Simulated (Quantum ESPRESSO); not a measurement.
## Convergence test for SiO2 (I-42m, 24 atoms in the cell)

```yaml
crystal:
  lattice:
    - [-4.48225, 4.48225, 4.02792]
    - [4.48225, -4.48225, 4.02792]
    - [4.48225, 4.48225, -4.02792]
  atoms:
    - { symbol: Si, position: [0.75543, 0.11320, 0.23211] }
    - { symbol: Si, position: [0.88680, 0.11891, 0.64223] }
    - { symbol: Si, position: [0.88109, 0.52332, 0.76789] }
    - { symbol: Si, position: [0.47668, 0.24457, 0.35777] }
    - { symbol: Si, position: [0.24457, 0.47668, 0.35777] }
    - { symbol: Si, position: [0.11320, 0.75543, 0.23211] }
    - { symbol: Si, position: [0.11891, 0.88680, 0.64223] }
    - { symbol: Si, position: [0.52332, 0.88109, 0.76789] }
    - { symbol: O, position: [0.28333, 0.00000, 0.28333] }
    - { symbol: O, position: [0.00000, 0.28333, 0.28333] }
    - { symbol: O, position: [0.71667, 0.00000, 0.71667] }
    - { symbol: O, position: [0.00000, 0.71667, 0.71667] }
    - { symbol: O, position: [0.91675, 0.62593, 0.00000] }
    - { symbol: O, position: [0.37407, 0.37407, 0.29082] }
    - { symbol: O, position: [0.62593, 0.91675, 0.00000] }
    - { symbol: O, position: [0.08325, 0.08325, 0.70918] }
    - { symbol: O, position: [0.63069, 0.23783, 0.25334] }
    - { symbol: O, position: [0.76217, 0.01551, 0.39286] }
    - { symbol: O, position: [0.98449, 0.37735, 0.74666] }
    - { symbol: O, position: [0.62265, 0.36931, 0.60714] }
    - { symbol: O, position: [0.36931, 0.62265, 0.60714] }
    - { symbol: O, position: [0.23783, 0.63069, 0.25334] }
    - { symbol: O, position: [0.01551, 0.76217, 0.39286] }
    - { symbol: O, position: [0.37735, 0.98449, 0.74666] }
```

Level of theory: LDA (PZ), GBRV 1.5 ultrasoft (LDA) pseudopotentials (plane waves; Quantum ESPRESSO).

The starting cell comes from a database of computed structures (which also holds hypothetical and non-ambient phases and stackings), without a prior relaxation at this level. Its lattice was rescaled by a random factor within 2.5 % of one. In the base run, with a pressure of about 11 GPa the cell is away from its equilibrium volume at this level.

Held fixed: occupations = fixed; potentials = {Si: si_lda_v1.uspp.F.UPF, O: o_lda_v1.2.uspp.F.UPF}; K_POINTS = automatic 4 4 4 0 0 0; nbnd = 72; conv_thr = 1e-10 Ry; mixing_beta = 0.3. Moved along with it: ecutrho.

ΔF is the free energy per atom less that of the last row (70 Ry).

| ecutwfc | ΔF (meV/atom) | pressure (GPa) | largest force (eV/Å) | gap on the mesh (eV) | plane waves | iterations |
|---|---|---|---|---|---|---|
| 16 Ry | 6128.7 | -177.86 | 2.236 | 5.157 | 2376 | 13 |
| 20 Ry | 2060.6 | -78.68 | 1.157 | 5.798 | 3322 | 13 |
| 24 Ry | 659.3 | -26.98 | 0.838 | 5.900 | 4374 | 13 |
| 28 Ry | 183.8 | -2.79 | 0.933 | 5.955 | 5488 | 14 |
| 32 Ry | ___ | 7.16 | 0.917 | 5.972 | 6726 | 15 |
| 36 Ry | 11.9 | 10.42 | 0.910 | 5.975 | 8004 | 13 |
| 40 Ry | 8.0 | 11.14 | 0.912 | 5.976 | 9346 | 13 |
| 46 Ry | 6.8 | 11.01 | 0.912 | 5.976 | 11548 | 13 |
| 52 Ry | ___ | 10.93 | 0.910 | 5.977 | 13865 | 13 |
| 60 Ry | 0.45 | 11.07 | 0.908 | 5.977 | 17187 | 13 |
| 70 Ry | 0.00 | 11.13 | 0.908 | 5.977 | 21624 | 13 |

Some entries are withheld; supply them.


- 32 Ry, ΔF (meV/atom): 42.7
- 52 Ry, ΔF (meV/atom): 3.3
